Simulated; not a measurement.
## CuCl: Cl interstitial (started 2.32 Å from the nearest host atom), symmetric start

Start from a 16-atom supercell of CuCl in the zinc blende structure (space group F-43m, No. 216; a = 5.357 Å) at its relaxed geometry.

One thing is altered: one Cl atom is added in an open site, starting 2.32 Å from the nearest host atom, atoms relaxed at fixed cell.

The values are results of Kohn–Sham DFT with the r2SCAN functional, run with PAW and 500 eV plane waves, without spin-orbit coupling, not measurements. Γ-centred 4×4×4 mesh, Fermi–Dirac width 0.01 eV.

| quantity | base | changed | shift |
|---|---|---|---|
| pressure | 0.0 GPa | 8.0 GPa | +8.0 GPa |
| largest displacement of a host atom from its site in the perfect cell | – | 0.26 Å | – |
| final site of the added atom | – | 4 Cl at 2.58 Å and 6 Cu at 2.59 Å | – |

In so small a cell the defect repeats every few ångströms: this is an ordered compound, not a dilute defect. A case with no gap was solved on a k-mesh chosen for an insulator, which is coarse for it. The defect started on the symmetric site and kept its symmetry, so it may sit on a saddle. No Hubbard U is applied and the magnetic state is the run's own (Cu8Cl9 magnetic); other magnetic orders, which need larger cells, were not tried and can change the gap. Spin-polarised in the final run: Cl interstitial (started 2.32 Å from the nearest host atom); the other runs are not. The defect cell is spin-polarised and ends with 1.0 μB.
